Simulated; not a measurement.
How the band gap of brucite Mg(OH)₂ (model structure) moves with the method

No measured value is used here.

```
level (code)     value (eV)  cell (Å³/atom)
---------------  ----------  --------------
LDA           4.67            7.39
PBE           4.15            8.52
PBEsol        4.37            7.87
r²SCAN        5.19            8.01
HSE06         6.15            8.24
PBE0          7.06            8.01
```

Computed values are for a static lattice.  LDA, PBE, PBEsol, r²SCAN, HSE06, PBE0: the gap is read on the k mesh or supercell of the run alone and can be too large. Values are at the level's own equilibrium cell; PBE0 at the r²SCAN cell. The program's density-functional and Hartree–Fock values are scalar-relativistic unless marked +SOC, with PAW data made under PBE.

A model structure was made by putting elements into a prototype or built by hand; here it ended with the formula and space group of a phase in our tables.

The program is a code for electronic structure.
